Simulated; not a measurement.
Step by step: formation energy of the neutral 2 Si_i + V_Si in Si (diamond, Fd-3m)

Consider the formation energy of the neutral 2 Si_i + V_Si in Si (diamond, Fd-3m). Reaction: 65 Si (diamond) → cell A.

A: a supercell of 64 sites of Si (diamond, Fd-3m) with one empty Si site amid 4 Si; two times Si off the lattice sites (4 Si at 2.34–2.49 Å); the closest two of these centres are 1.4 Å apart, the farthest 2.4 Å; spin state with PBE: run without spin.

The program with PAW potentials; structures come from PBE relaxations, nuclei static, no net charge. The program runs with its default PAW set. Other levels take these structures. The lattices are those relaxed with PBE, so at other levels the solids can be strained, which adds to the spread. Larger cells are relaxed from a start prepared with the learned potential CHGNet till forces fall under 0.03 eV/Å, which some starts already meet. A dispersion term (D3(BJ), or D4 for r2SCAN) was computed beside these levels and is taken off wherever the name lacks it. The two off-site Si atoms share the empty site, so together they form a split self-interstitial, not three separate defects. The cell is small, so the defect still interacts with its periodic images. Cell A has symmetry Cmm2 and got no random move, so less symmetric positions, which may lie lower, weren't tried.

Total energies of the cells in eV, at zero smearing width. They compare only within one column; the weights balance every element.

```tsv
cell	atoms	weight	r2SCAN	PBE+D3(BJ)
A: Si:2 Si_i + V_Si	65	+1	-41534.96510	-41344.16563
Si (diamond)	64	−65/64	-40900.05066	-40711.38228
```

r2SCAN: (-41534.96510) − 65/64 × (-40900.05066) = 4.149 eV.

PBE+D3(BJ): (-41344.16563) − 65/64 × (-40711.38228) = 3.332 eV.
